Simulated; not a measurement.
Starting geometry of a relaxation of a model of amorphous Mo14S42, as a machine-learned potential (CHGNet) left it. It is a model cell: composition and starting density were chosen by hand, and all elements were melted together.

```yaml
crystal:
  lattice:
    - [10.69125, 0.00000, 0.00000]
    - [0.00000, 10.69125, 0.00000]
    - [0.00000, 0.00000, 10.69125]
  atoms:
    - { symbol: Mo, position: [0.22356, 0.52274, 0.23018] }
    - { symbol: Mo, position: [0.42472, 0.37866, 0.06954] }
    - { symbol: Mo, position: [0.79254, 0.64758, 0.77660] }
    - { symbol: Mo, position: [0.63478, 0.45320, 0.90802] }
    - { symbol: Mo, position: [0.19927, 0.78998, 0.38077] }
    - { symbol: Mo, position: [0.62754, 0.55974, 0.14070] }
    - { symbol: Mo, position: [0.36652, 0.88771, 0.62284] }
    - { symbol: Mo, position: [0.52894, 0.12858, 0.62662] }
    - { symbol: Mo, position: [0.64806, 0.89962, 0.71240] }
    - { symbol: Mo, position: [0.02345, 0.01259, 0.29666] }
    - { symbol: Mo, position: [0.41602, 0.72186, 0.23504] }
    - { symbol: Mo, position: [0.17364, 0.30745, 0.05516] }
    - { symbol: Mo, position: [0.13019, 0.98927, 0.53643] }
    - { symbol: Mo, position: [0.94607, 0.81453, 0.65990] }
    - { symbol: S, position: [0.49256, 0.72560, 0.71673] }
    - { symbol: S, position: [0.44807, 0.38843, 0.84158] }
    - { symbol: S, position: [0.35222, 0.16770, 0.03238] }
    - { symbol: S, position: [0.85213, 0.56924, 0.14927] }
    - { symbol: S, position: [0.01263, 0.17402, 0.45671] }
    - { symbol: S, position: [0.86151, 0.15901, 0.33625] }
    - { symbol: S, position: [0.39493, 0.72130, 0.45286] }
    - { symbol: S, position: [0.30463, 0.10524, 0.60152] }
    - { symbol: S, position: [0.54322, 0.20928, 0.41366] }
    - { symbol: S, position: [0.24877, 0.50361, 0.00426] }
    - { symbol: S, position: [0.46111, 0.99468, 0.79393] }
    - { symbol: S, position: [0.07136, 0.99850, 0.08531] }
    - { symbol: S, position: [0.05127, 0.37603, 0.21478] }
    - { symbol: S, position: [0.74697, 0.74291, 0.58137] }
    - { symbol: S, position: [0.44850, 0.50272, 0.26040] }
    - { symbol: S, position: [0.07924, 0.58962, 0.38933] }
    - { symbol: S, position: [0.44613, 0.86846, 0.06447] }
    - { symbol: S, position: [0.33183, 0.75006, 0.81129] }
    - { symbol: S, position: [0.64432, 0.74981, 0.26971] }
    - { symbol: S, position: [0.55222, 0.94152, 0.51180] }
    - { symbol: S, position: [0.64375, 0.66368, 0.95001] }
    - { symbol: S, position: [0.01623, 0.66284, 0.83354] }
    - { symbol: S, position: [0.96698, 0.85470, 0.43356] }
    - { symbol: S, position: [0.65067, 0.33799, 0.09228] }
    - { symbol: S, position: [0.03381, 0.00511, 0.73385] }
    - { symbol: S, position: [0.46707, 0.33029, 0.53601] }
    - { symbol: S, position: [0.69637, 0.12189, 0.78904] }
    - { symbol: S, position: [0.98273, 0.58539, 0.66498] }
    - { symbol: S, position: [0.16619, 0.78058, 0.60350] }
    - { symbol: S, position: [0.55238, 0.91745, 0.21577] }
    - { symbol: S, position: [0.20178, 0.45753, 0.45162] }
    - { symbol: S, position: [0.89713, 0.93338, 0.13270] }
    - { symbol: S, position: [0.32369, 0.24132, 0.20927] }
    - { symbol: S, position: [0.20640, 0.73558, 0.16041] }
    - { symbol: S, position: [0.77357, 0.52724, 0.31605] }
    - { symbol: S, position: [0.75593, 0.08752, 0.61317] }
    - { symbol: S, position: [0.24400, 0.00318, 0.33419] }
    - { symbol: S, position: [0.13080, 0.27557, 0.83274] }
    - { symbol: S, position: [0.82324, 0.40845, 0.80620] }
    - { symbol: S, position: [0.68601, 0.46413, 0.68105] }
    - { symbol: S, position: [0.99046, 0.23249, 0.95417] }
    - { symbol: S, position: [0.82319, 0.86066, 0.84468] }
```

Calculation: PBE-D3(BJ), scalar-relativistic without spin-orbit coupling (plane waves to 420 eV, PAW). Sampling: one k-point at (1/4, 1/4, 1/4); Fermi-Dirac width 0.05 eV; no spin polarisation. One k-point is coarse where levels lie close to the Fermi energy, as here: forces can move by some tenths of an eV/Å on a denser mesh. The cell may change its volume and shape.

Cut-offs for bonds: Mo-Mo 3.76 Å, Mo-S 2.82 Å, S-S 2.38 Å.

What does the relaxation do?

The energy falls by 70 meV/atom in 46 steps, and the largest force component goes from 1.77 to 0.027 eV/Å. Self-consistency was reached. The volume changes by +0.9 %, to 1233.6 Å³ (the energy change holds a step of up to some meV/atom where a fresh plane-wave basis is taken at the new cell). Stress components of up to 0.0 GPa stay. Mean coordination at one set of cut-offs (metal atoms count anions alone where O, N, F or Cl are present): Mo 9.57 to 9.50, S 2.71 to 2.69.

How do the atoms move (Å, apart from the cell's own change and a common shift)?


| atom | dx | dy | dz |
|---|---|---|---|
| S32 | 0.80 | -0.43 | -0.63 |
| S15 | 0.98 | -0.30 | -0.35 |
| S36 | -0.29 | 0.46 | 0.93 |
| S53 | 0.24 | 0.33 | 0.99 |
| S23 | -0.97 | 0.17 | 0.07 |
| S42 | 0.17 | 0.28 | 0.93 |
| S54 | 0.67 | -0.36 | 0.52 |
| Mo14 | -0.07 | 0.24 | 0.84 |
| S17 | -0.14 | 0.09 | -0.72 |
| S52 | -0.22 | 0.67 | -0.17 |
| S47 | 0.03 | -0.38 | -0.61 |
| S50 | -0.14 | 0.19 | -0.63 |
| S44 | -0.66 | -0.08 | 0.02 |
| S39 | -0.45 | 0.38 | -0.30 |
| S55 | 0.31 | -0.27 | -0.49 |
| S28 | 0.62 | -0.01 | 0.13 |
| S40 | 0.58 | 0.12 | 0.22 |
| S41 | 0.13 | 0.19 | -0.58 |
| S56 | -0.54 | 0.19 | 0.22 |
| Mo9 | 0.25 | 0.23 | -0.49 |
| S31 | -0.46 | -0.34 | 0.02 |
| S27 | -0.21 | 0.10 | -0.48 |
| S48 | -0.36 | -0.17 | 0.34 |
| S22 | -0.18 | -0.09 | 0.49 |
| S45 | 0.36 | -0.28 | -0.22 |
| S19 | 0.20 | 0.20 | -0.42 |
| S46 | 0.25 | -0.27 | -0.24 |
| S43 | -0.04 | 0.23 | 0.33 |
| S18 | -0.08 | 0.08 | 0.39 |
| S34 | -0.23 | -0.05 | -0.30 |
| S25 | 0.35 | -0.09 | -0.12 |
| Mo3 | -0.07 | 0.01 | 0.36 |
| S30 | 0.19 | -0.22 | 0.23 |
| Mo12 | 0.01 | 0.21 | -0.28 |
| S35 | -0.24 | 0.05 | 0.24 |
| Mo11 | -0.21 | -0.22 | 0.11 |
| Mo2 | 0.02 | -0.06 | -0.32 |
| Mo5 | -0.20 | -0.01 | 0.25 |
| S24 | 0.18 | 0.22 | 0.06 |
| S20 | 0.07 | -0.11 | -0.24 |
| S33 | -0.26 | -0.01 | 0.07 |
| Mo1 | -0.12 | -0.24 | -0.04 |
| Mo8 | -0.12 | -0.10 | -0.22 |
| S49 | -0.10 | -0.06 | 0.24 |
| S29 | -0.07 | -0.24 | -0.07 |
| S26 | 0.20 | -0.16 | -0.07 |
| S21 | -0.17 | -0.16 | 0.07 |
| S37 | -0.01 | 0.05 | -0.20 |
| Mo10 | 0.13 | -0.05 | -0.13 |
| Mo6 | -0.06 | -0.02 | 0.17 |
| S16 | 0.05 | 0.04 | -0.17 |
| S51 | 0.03 | -0.03 | 0.16 |
| Mo4 | -0.07 | 0.07 | 0.13 |
| Mo13 | -0.05 | 0.08 | -0.09 |
| S38 | -0.08 | -0.05 | 0.07 |
| Mo7 | 0.07 | -0.02 | -0.05 |
